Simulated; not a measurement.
A structure of (Si,Ge,Sn) alloy cell Sn7Ge5Si4 (diamond start) off equilibrium:

```yaml
crystal:
  lattice:
    - [-6.03374, 6.02553, 6.05341]
    - [6.02400, -6.03219, 6.05033]
    - [6.08598, 6.08443, -6.06007]
  atoms:
    - { symbol: Ge, position: [0.02375, 0.24822, 0.74386] }
    - { symbol: Sn, position: [0.00091, 0.48135, 0.48124] }
    - { symbol: Si, position: [0.98378, 0.73295, 0.23948] }
    - { symbol: Si, position: [0.24038, 0.01143, 0.75155] }
    - { symbol: Sn, position: [0.01570, 0.00735, 0.99637] }
    - { symbol: Ge, position: [0.21602, 0.23062, 0.46880] }
    - { symbol: Ge, position: [0.22623, 0.48368, 0.24505] }
    - { symbol: Sn, position: [0.49843, 0.75417, 0.73864] }
    - { symbol: Ge, position: [0.26378, 0.76531, 0.02611] }
    - { symbol: Sn, position: [0.49398, 0.98866, 0.48459] }
    - { symbol: Sn, position: [0.48544, 0.23707, 0.25720] }
    - { symbol: Sn, position: [0.77401, 0.52585, 0.76405] }
    - { symbol: Si, position: [0.51334, 0.51793, 0.01655] }
    - { symbol: Sn, position: [0.76425, 0.76498, 0.49655] }
    - { symbol: Si, position: [0.74242, 0.98599, 0.26004] }
    - { symbol: Ge, position: [0.76736, 0.27563, 0.02538] }
    - { symbol: Sn, position: [0.25867, 0.50527, 0.01314] }
    - { symbol: Sn, position: [0.23588, 0.76401, 0.76337] }
    - { symbol: Sn, position: [0.22486, 0.98549, 0.49033] }
    - { symbol: Sn, position: [0.49679, 0.25704, 0.99971] }
    - { symbol: Si, position: [0.24315, 0.26080, 0.25804] }
    - { symbol: Sn, position: [0.47633, 0.47206, 0.74192] }
    - { symbol: Ge, position: [0.48208, 0.71934, 0.46364] }
    - { symbol: Sn, position: [0.75978, 0.01594, 0.02858] }
    - { symbol: Si, position: [0.51181, 0.99215, 0.24344] }
    - { symbol: Sn, position: [0.77186, 0.24851, 0.75957] }
    - { symbol: Ge, position: [0.75182, 0.50057, 0.48952] }
    - { symbol: Ge, position: [0.02807, 0.77129, 0.03863] }
    - { symbol: Ge, position: [0.75387, 0.74882, 0.23586] }
    - { symbol: Si, position: [0.01321, 0.01248, 0.74785] }
    - { symbol: Ge, position: [0.97802, 0.22095, 0.48481] }
    - { symbol: Si, position: [0.00401, 0.51408, 0.24616] }
```

The numbers are results of PBE (plane waves to 420 eV, PAW), not measurements. Scalar-relativistic, without spin–orbit coupling. Its k-point mesh 3×3×3, Fermi–Dirac width 0.01 eV.

Question: What forces act on the atoms (eV/Å, in the order given), and what is the pressure?

Answer: 
```tsv
atom	Fx	Fy	Fz
Ge1	0.198	-0.060	-0.466
Sn2	0.749	-0.440	-0.308
Si3	0.210	0.088	0.414
Si4	-0.062	-0.122	-0.198
Sn5	0.510	0.207	-0.149
Ge6	0.181	0.239	-0.156
Ge7	0.026	0.250	0.351
Sn8	-0.015	-0.001	-0.264
Ge9	0.109	-0.184	-0.062
Sn10	-0.306	0.323	-0.136
Sn11	0.332	0.139	0.554
Sn12	-0.447	0.003	-0.117
Si13	-0.181	-0.169	-0.210
Sn14	-0.374	0.056	-0.682
Si15	-0.189	-0.186	0.399
Ge16	-0.558	0.033	0.051
Sn17	-0.373	-0.074	0.230
Sn18	-0.370	0.189	0.269
Sn19	-0.070	-0.106	0.115
Sn20	0.157	-0.013	0.187
Si21	-0.246	-0.040	-0.349
Sn22	0.337	-0.198	0.516
Ge23	0.831	0.137	0.192
Sn24	-0.163	-0.358	0.214
Si25	0.243	0.052	-0.555
Sn26	0.234	-0.001	0.058
Ge27	0.094	0.348	0.004
Ge28	-0.471	-0.233	0.044
Ge29	-0.077	-0.067	-0.145
Si30	0.047	0.055	0.402
Ge31	-0.147	0.241	0.307
Si32	-0.208	-0.108	-0.507
```

Pressure: 0.29 GPa.
